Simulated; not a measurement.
**Pressure series in Al2Au**

Take Al$_{2}$Au (space group Fm-3m, No. 225; a = 6.0599 Å) as the base.

Cell and atoms are relaxed at each pressure.

Calculations: PBE, PAW, 420 eV (without spin-orbit coupling).

```csv
case,density,shortest interatomic distance
base,7.49 g/cm³,2.624 Å
pressure −2 GPa,?,2.642 Å
pressure −1 GPa,7.42 g/cm³,2.633 Å
pressure 0.9 GPa,7.55 g/cm³,2.617 Å
pressure 2.1 GPa,7.63 g/cm³,2.608 Å
pressure 4.5 GPa,7.79 g/cm³,2.590 Å
pressure 9 GPa,8.05 g/cm³,?
pressure 15 GPa,8.36 g/cm³,2.530 Å
pressure 22.5 GPa,8.70 g/cm³,2.496 Å
pressure 30 GPa,9.01 g/cm³,2.467 Å
```

Q: Complete the table.

A: 
- pressure −2 GPa, density: 7.34 g/cm³
- pressure 9 GPa, shortest interatomic distance: 2.562 Å

Load acts through the strain it causes; cell and atoms are relaxed under it. Stability against distortions was not tested. Competing high-pressure phases were not computed.
